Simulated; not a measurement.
Starting geometry of a relaxation of a model of amorphous In24O37Ca, as a machine-learned potential (CHGNet) left it. It is a model cell: composition and starting density were chosen by hand, and all elements were melted together.

```
CaIn24O37
1.0
    9.58057     0.00000     0.00000
    0.00000     9.58057     0.00000
    0.00000     0.00000     9.58057
In O Ca
24 37 1
Direct
  0.50127   0.56215   0.51521
  0.63142   0.08276   0.35935
  0.36746   0.50527   0.95694
  0.69967   0.51284   0.81715
  0.79694   0.83594   0.91619
  0.33167   0.26014   0.29828
  0.20486   0.45337   0.65105
  0.70137   0.81951   0.59567
  0.89719   0.13557   0.03185
  0.54982   0.72993   0.17192
  0.97483   0.22094   0.33702
  0.20600   0.22709   0.93567
  0.86784   0.55790   0.43052
  0.21762   0.59663   0.27329
  0.47436   0.18522   0.68867
  0.39215   0.80865   0.73885
  0.80810   0.14650   0.71781
  0.66626   0.40919   0.16979
  0.21021   0.87783   0.05450
  0.11637   0.09099   0.62230
  0.32348   0.93381   0.40588
  0.92813   0.84036   0.24296
  0.98506   0.48419   0.02553
  0.04561   0.74586   0.71603
  0.99837   0.59527   0.22174
  0.71002   0.57639   0.59392
  0.43180   0.13518   0.46305
  0.20137   0.89171   0.59672
  0.15569   0.44998   0.88308
  0.58483   0.56341   0.31066
  0.25553   0.24603   0.68441
  0.47381   0.78939   0.52592
  0.88732   0.89480   0.71425
  0.67159   0.04064   0.57257
  0.04172   0.27340   0.12192
  0.83398   0.06425   0.25624
  0.42016   0.29024   0.91306
  0.84183   0.77473   0.42876
  0.42495   0.01076   0.81065
  0.73015   0.05865   0.91564
  0.57937   0.54506   0.00916
  0.89547   0.62679   0.86798
  0.98895   0.91712   0.04459
  0.16863   0.12836   0.38651
  0.80010   0.36190   0.99448
  0.74907   0.78413   0.12099
  0.94508   0.20670   0.55699
  0.30941   0.46389   0.44080
  0.65476   0.31199   0.71442
  0.38781   0.56798   0.71873
  0.27989   0.08124   0.08979
  0.16755   0.82120   0.28485
  0.34247   0.69393   0.10020
  0.04757   0.57996   0.57059
  0.49549   0.93262   0.25229
  0.28331   0.42097   0.15814
  0.02153   0.14355   0.83543
  0.20749   0.77056   0.86063
  0.81598   0.37285   0.33448
  0.54636   0.23238   0.21430
  0.61906   0.75439   0.79815
  0.50935   0.09022   0.01882
```

Calculation: PBE, scalar-relativistic without spin-orbit coupling (plane waves to 420 eV, PAW). Sampling: the zone centre alone; Fermi-Dirac width 0.02 eV; no spin polarisation. The cell may change its shape at fixed volume.

Bonds are counted up to In-In 3.12 Å, In-O 2.76 Å, In-Ca 3.50 Å, O-O 1.58 Å, O-Ca 2.90 Å, Ca-Ca 3.87 Å. Two cations that share two anions don't count as bonded, nor two that share one unless they lie closer than In-In 3.04 Å, In-Ca 3.40 Å, Ca-Ca 3.77 Å.

Q: What does the relaxation do?

A: The energy falls by 7 meV/atom in 12 steps, and the largest force component goes from 0.30 to 0.010 eV/Å. The calculation finished and met its thresholds. Stress components of up to 0.5 GPa stay. Mean coordination at one set of cut-offs (metal atoms count anions alone where O, N, F or Cl are present): In 5.50 to 5.46, O 3.73 to 3.70, Ca 6.00 to 6.00.

Q: Which 6 atoms move most, and how (Å, apart from the cell's own change and a common shift)?

A: 
| atom | dx | dy | dz |
|---|---|---|---|
| In6 | 0.11 | 0.19 | 0.23 |
| O51 | -0.05 | -0.18 | -0.12 |
| In24 | 0.02 | 0.12 | -0.13 |
| In7 | 0.05 | 0.11 | 0.11 |
| O48 | 0.06 | 0.13 | 0.08 |
| In20 | 0.06 | 0.14 | 0.02 |
